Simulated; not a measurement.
Take Rb in the bcc (W type) structure (space group Im-3m, No. 229) as the base.

```xyz
1
Lattice="-2.7875 2.7875 2.7875 2.7875 -2.7875 2.7875 2.7875 2.7875 -2.7875" Properties=species:S:1:pos:R:3 pbc="T T T"
Rb     0.0000     0.0000     0.0000
```

Method: PBEsol, PAW, 420 eV (scalar-relativistic without spin-orbit coupling).

Before the change:

| Item | Result |
|---|---|
| Lattice parameter a | 5.575 Å |

Now apply this change: H takes the place of Rb on all its sites; the structure is relaxed again.

Question: Estimate the effect on the lattice parameter a.

Answer: The lattice parameter a falls by 3.775 Å to 1.800 Å.

The bcc H cell is a hypothetical monatomic metal, with one atom per primitive cell, so H2 molecules cannot form; real hydrogen at ambient pressure is molecular. Whether these cells are dynamically stable was not tested. The final runs are not spin-polarised.
